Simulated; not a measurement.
# VN: alloy series

Consider VN in the rock salt structure (space group Fm-3m, No. 225; ferromagnetic).

```xyz
2
Lattice="0.0000 2.0524 2.0524 2.0524 0.0000 2.0524 2.0524 2.0524 0.0000" Properties=species:S:1:pos:R:3 pbc="T T T"
N      0.0000     0.0000     0.0000
V      2.0524     2.0524     2.0524
```

The other end (x = 1) is TaN in the rock salt structure (space group Fm-3m, No. 225): 10.62 Å³/atom, gap zero; this end may not be an ambient phase.

Ta replaces a fraction x of V; each row is one arrangement (x, atoms in the cell, starting space group or random), fully relaxed.

The values are results of an electronic-structure code, r2SCAN, PAW, cutoff 500 eV, no spin-orbit coupling, earlier PAW set, not measurements.

Notes on the quantities. deviation of the volume from the linear: Vegard-type) interpolation; mixing energy: to 0.01 eV only: unlike meshes or grids.

```tsv
change	deviation of the volume from the linear	mixing energy	largest site moment
base	–	–	0.30 μB
x(Ta) = 0.25, 8 atoms, R-3m	+4.4 %	-0.06 eV/atom	1.42 μB
x(Ta) = 0.667, 6 atoms, Immm	+2.5 %	-0.10 eV/atom	1.64 μB
x(Ta) = 0.75, 8 atoms, C2/m	+2.7 %	-0.08 eV/atom	1.67 μB
```

The magnetic state is the one reached from the starting moments; the real material's order can differ, and small cells can't hold many antiferromagnetic ones. Each cell is one ordered arrangement of few atoms, which overstates ordering effects compared with a random alloy. Stability against distortions was not tested. Seeded moments were not kept for x(Ta) = 0.25, 8 atoms, R-3m and the base. Spin-polarised in the final run: TaV3N4, base, Ta2VN3 and Ta3VN4; the other runs are not. This is not the structure that TaN has at room temperature and ambient pressure.
